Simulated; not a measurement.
Start of a relaxation of (AlP)4/(ZnSe)4 wurtzite (10-10) superlattice on AlP (AlP and ZnSe held in this type, which need not be the stable form):

```yaml
crystal:
  lattice:
    - [3.88801, 0.00000, 0.00000]
    - [0.00000, 6.38198, 0.00000]
    - [0.00000, 0.00000, 27.87346]
  atoms:
    - { symbol: Al, position: [0.00000, 0.00000, 0.00000] }
    - { symbol: P, position: [0.00000, 0.37600, 0.00000] }
    - { symbol: Al, position: [0.50000, 0.50000, 0.04026] }
    - { symbol: P, position: [0.50000, 0.87600, 0.04026] }
    - { symbol: Al, position: [0.50000, 0.00000, 0.12078] }
    - { symbol: P, position: [0.50000, 0.37600, 0.12078] }
    - { symbol: Al, position: [0.00000, 0.50000, 0.16105] }
    - { symbol: P, position: [0.00000, 0.87600, 0.16105] }
    - { symbol: Al, position: [0.00000, 0.00000, 0.24157] }
    - { symbol: P, position: [0.00000, 0.37600, 0.24157] }
    - { symbol: Al, position: [0.50000, 0.50000, 0.28183] }
    - { symbol: P, position: [0.50000, 0.87600, 0.28183] }
    - { symbol: Al, position: [0.50000, 0.00000, 0.36235] }
    - { symbol: P, position: [0.50000, 0.37600, 0.36235] }
    - { symbol: Al, position: [0.00000, 0.50000, 0.40262] }
    - { symbol: P, position: [0.00000, 0.87600, 0.40262] }
    - { symbol: Zn, position: [0.00000, 0.00000, 0.48595] }
    - { symbol: Se, position: [0.00000, 0.37600, 0.48595] }
    - { symbol: Zn, position: [0.50000, 0.50000, 0.52902] }
    - { symbol: Se, position: [0.50000, 0.87600, 0.52902] }
    - { symbol: Zn, position: [0.50000, 0.00000, 0.61516] }
    - { symbol: Se, position: [0.50000, 0.37600, 0.61516] }
    - { symbol: Zn, position: [0.00000, 0.50000, 0.65824] }
    - { symbol: Se, position: [0.00000, 0.87600, 0.65824] }
    - { symbol: Zn, position: [0.00000, 0.00000, 0.74438] }
    - { symbol: Se, position: [0.00000, 0.37600, 0.74438] }
    - { symbol: Zn, position: [0.50000, 0.50000, 0.78745] }
    - { symbol: Se, position: [0.50000, 0.87600, 0.78745] }
    - { symbol: Zn, position: [0.50000, 0.00000, 0.87359] }
    - { symbol: Se, position: [0.50000, 0.37600, 0.87359] }
    - { symbol: Zn, position: [0.00000, 0.50000, 0.91667] }
    - { symbol: Se, position: [0.00000, 0.87600, 0.91667] }
```

Method: PBE (plane waves to 420 eV, PAW). Spin–orbit coupling is left out. Its k-point mesh 6×4×1, Fermi–Dirac width 0.01 eV.

Held fixed: cell quantities a, b, angles; free forces relaxed under 0.02 eV/Å.

Q: What does it relax into, and how much energy is released?

A: The energy falls by 0.359 eV, and the end has space group Pmc2_1, which the start had and the run cannot lower.

```yaml
crystal:
  lattice:
    - [3.88801, 0.00000, 0.00000]
    - [0.00000, 6.38198, 0.00000]
    - [0.00000, 0.00000, 27.92710]
  atoms:
    - { symbol: Al, position: [0.00000, 0.00346, 0.00256] }
    - { symbol: P, position: [0.00000, 0.37224, 0.00038] }
    - { symbol: Al, position: [0.50000, 0.49194, 0.04056] }
    - { symbol: P, position: [0.50000, 0.86771, 0.04031] }
    - { symbol: Al, position: [0.50000, 0.99436, 0.12086] }
    - { symbol: P, position: [0.50000, 0.36901, 0.12120] }
    - { symbol: Al, position: [0.00000, 0.49363, 0.16131] }
    - { symbol: P, position: [0.00000, 0.86861, 0.16089] }
    - { symbol: Al, position: [0.00000, 0.99363, 0.24130] }
    - { symbol: P, position: [0.00000, 0.36861, 0.24173] }
    - { symbol: Al, position: [0.50000, 0.49436, 0.28175] }
    - { symbol: P, position: [0.50000, 0.86901, 0.28142] }
    - { symbol: Al, position: [0.50000, 0.99194, 0.36206] }
    - { symbol: P, position: [0.50000, 0.36771, 0.36231] }
    - { symbol: Al, position: [0.00000, 0.50346, 0.40006] }
    - { symbol: P, position: [0.00000, 0.87224, 0.40223] }
    - { symbol: Zn, position: [0.00000, 0.98757, 0.48174] }
    - { symbol: Se, position: [0.00000, 0.37839, 0.48344] }
    - { symbol: Zn, position: [0.50000, 0.50990, 0.52830] }
    - { symbol: Se, position: [0.50000, 0.88876, 0.53098] }
    - { symbol: Zn, position: [0.50000, 0.00437, 0.61521] }
    - { symbol: Se, position: [0.50000, 0.38578, 0.61198] }
    - { symbol: Zn, position: [0.00000, 0.50577, 0.65746] }
    - { symbol: Se, position: [0.00000, 0.88652, 0.66095] }
    - { symbol: Zn, position: [0.00000, 0.00577, 0.74516] }
    - { symbol: Se, position: [0.00000, 0.38652, 0.74167] }
    - { symbol: Zn, position: [0.50000, 0.50437, 0.78740] }
    - { symbol: Se, position: [0.50000, 0.88578, 0.79064] }
    - { symbol: Zn, position: [0.50000, 0.00990, 0.87432] }
    - { symbol: Se, position: [0.50000, 0.38876, 0.87163] }
    - { symbol: Zn, position: [0.00000, 0.48757, 0.92088] }
    - { symbol: Se, position: [0.00000, 0.87839, 0.91918] }
```
